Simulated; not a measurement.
## Unnamed-code run on YN (Fm-3m, 2 atoms in the cell): self-consistent single point

Method of the run: PBE, PAW files (plane waves; the unnamed code).

Input:

Unnamed-code input:
```yaml
# YN
crystal:
  lattice:
    - [0.000000, 2.427800, 2.427800]
    - [2.427800, 0.000000, 2.427800]
    - [2.427800, 2.427800, 0.000000]
  atoms:
    - { symbol: Y, position_ang: [0.000000, 0.000000, 0.000000] }
    - { symbol: N, position_ang: [2.427800, 2.427800, 2.427800] }
basis:
  ecutwfc: 420.0
kpoints:
  mp_grid:
    grid: [9, 9, 9]
hamiltonian:
  xc: pbe
  pseudopotentials:
    paw: { folder: ./paw }
    kind: paw
scf:
  occupations:
    method: fermi_dirac
    width: 0.01
output:
  forces: true
  eigenvalues: true
  stress: true
```

Output (repeated stretches shortened):

```
WARN dft: RAYON_NUM_THREADS=1 ignored (pool sized by the plan → 1); use --threads N
Pseudopotentials: kind: paw
Pseudopotential: Y, paw, valence charge 11
Pseudopotential: N, paw, valence charge 5
Crystal: 2 atoms, lattice volume = 28.620 Å³
Basis set: ecut = 420 eV, 537 PW (Γ), exchange–correlation on 48×48×48 points (8 copies of the dense FFT grid, shifted against one another)
Bands: 12, of which v1, the nominal top of the filled ones, is band 8 counted from 1 (7 counted from 0)
Symmetry: 48 space group operations
Space group: Fm-3m (ITA 225), of the structure as read, at distance tolerance 3.1e-5 Å
k-points: 35 of 729
Initial density: superposition of atomic densities (chi_scale 0.1, normalization cell, long waves kept (reshape's long-wave potential 0.00 eV rms))
Initial wavefunctions: pseudopotential atomic-orbital guess
Eigensolver: davidson
Functional: x = pbe(κ = 0.804, μ = 0.2195149727645171), c = pbe(β = 0.06672455060314922)
SCF iter   1: F=—  HF=-4236.234779 eV  |F-HF|=—  |Δ(HF+E_count)|=         —  Δρ=5.02e-2  dr2=9.90e-1  ethr=3.10e-3  ⟨swp⟩=5.7  Hψ=2218  notcnv=0
all-band conjugate gradients solve this SCF's bands
preconditioner: auto → none
SCF iter   2: F=—  HF=-4236.086002 eV  |F-HF|=—  |Δ(HF+E_count)|=   1.49e-1  Δρ=1.99e-2  dr2=1.03e-1  ethr=3.10e-3  ⟨swp⟩=2.1  Hψ=854  notcnv=0
SCF iter   3: F=—  HF=-4236.087317 eV  |F-HF|=—  |Δ(HF+E_count)|=   1.31e-3  Δρ=4.05e-3  dr2=3.76e-3  ethr=6.44e-4  ⟨swp⟩=2.0  Hψ=545  notcnv=0
SCF iter   4: F=—  HF=-4236.087782 eV  |F-HF|=—  |Δ(HF+E_count)|=   4.66e-4  Δρ=3.85e-4  dr2=3.43e-5  ethr=2.35e-5  ⟨swp⟩=2.7  Hψ=660  notcnv=0
SCF iter   5: F=—  HF=-4236.087780 eV  |F-HF|=—  |Δ(HF+E_count)|=   1.99e-6  Δρ=9.37e-5  dr2=2.60e-6  ethr=2.14e-7  ⟨swp⟩=2.7  Hψ=653  notcnv=0
SCF iter   6: F=—  HF=-4236.087780 eV  |F-HF|=—  |Δ(HF+E_count)|=   1.93e-7  Δρ=3.89e-5  dr2=5.24e-7  ethr=1.62e-8  ⟨swp⟩=1.9  Hψ=531  notcnv=0
SCF iter   7: F=-4236.087780 eV  HF=-4236.087780 eV  |F-HF|=4.90e-9  |Δ(HF+E_count)|=   9.80e-8  Δρ=4.27e-6  dr2=5.81e-9  ethr=6.25e-10  ⟨swp⟩=3.0  Hψ=1465  notcnv=0
SCF 1 converged in 7 iterations: F = -4236.087780 eV  dr2 = 5.81e-9
SCF converged after 7 iterations
Free energy (F): -4236.087780 eV
Harris-Foulkes:  -4236.087780 eV  (|F-HF|=4.90e-9)
Internal energy: -4236.087780 eV  (E = F + TS)
E sigma→0 (E₀):  -4236.087780 eV
Entropy (-TS):   -0.000000 eV (-0.000 meV/atom)
Fermi energy:    12.414681 eV
--- Per-component energies (eV) ---
  E_band       = -44.016831
  E_kinetic    = 447.600089
  E_local      = -569.841982  (includes V_loc(G=0)·N_el)
  E_nonlocal   = 60.505004
  E_hartree    = 179.794176
  E_xc         = -240.948252
  E_vxc        = -284.616141  (∫ρ·V_xc dr)
  E_paw        = -2942.892151  (= ΣΔE_a)
  E_vpaw       = -57.253730  (= ΣTr[D̂ρ^β])
  E_aug_tail   = 0.000870  (compensation charges beyond the density's cutoff)
  E_ewald      = -1170.305534
  E_smearing   = -0.000000  (= −TS)
  E_closure    = 0.000000  (closes the sum)
  Σ components = -4236.087780   (vs F -4236.087780, Δ=0.00e0)
--- Forces (eV/Å), atoms counted from 1 ---
  atom   1  Y     -0.00000000    -0.00000000    -0.00000000
  atom   2  N      0.00000000    -0.00000000     0.00000000
  max |Σ_I F_I| component: 1.22e-29 eV/Å
--- Stress (GPa, compression-positive) ---
        5.311819      -0.000000       0.000000
        0.000000       5.311819       0.000000
        0.000000       0.000000       5.311819
  P = ⅓ Tr σ = 5.3118 GPa (53.118 kbar)
  The stress holds the Pulay correction. Without it, at fixed plane waves, as pw.x and ABINIT print it: P = 5.1524 GPa
--- Band table (eV; the first three rows and the last of 35) ---
  k-point 0: bands = ["-28.3994", "-8.0351", "-8.0351", "-8.0351", "-0.6292", "12.3120", "12.3120", "12.3120", "15.4838", "15.4838", "15.4838", "16.6701"]
  k-point 1: bands = ["-28.3842", "-8.1995", "-8.0456", "-8.0456", "-0.4060", "11.5630", "11.8917", "11.8917", "15.5806", "15.7911", "15.7911", "17.3625"]
  k-point 2: bands = ["-28.3455", "-8.5842", "-8.0720", "-8.0720", "0.1393", "10.1955", "11.0966", "11.0966", "15.8907", "16.5962", "16.5962", "18.7315"]
  k-point 34: bands = ["-28.2284", "-8.7709", "-8.6101", "-8.4181", "0.3304", "10.0276", "10.7124", "10.8177", "15.8429", "17.0234", "19.8461", "20.2405"]
```

The run converged in 7 iterations.

The starting cell has typed, rounded lattice constants, without a prior relaxation at this level. Its lattice was rescaled by up to half a per cent. With a pressure of about 5 GPa the cell is away from its equilibrium volume at this level. The unnamed code's pressure includes its estimate of the finite-basis (Pulay) stress.
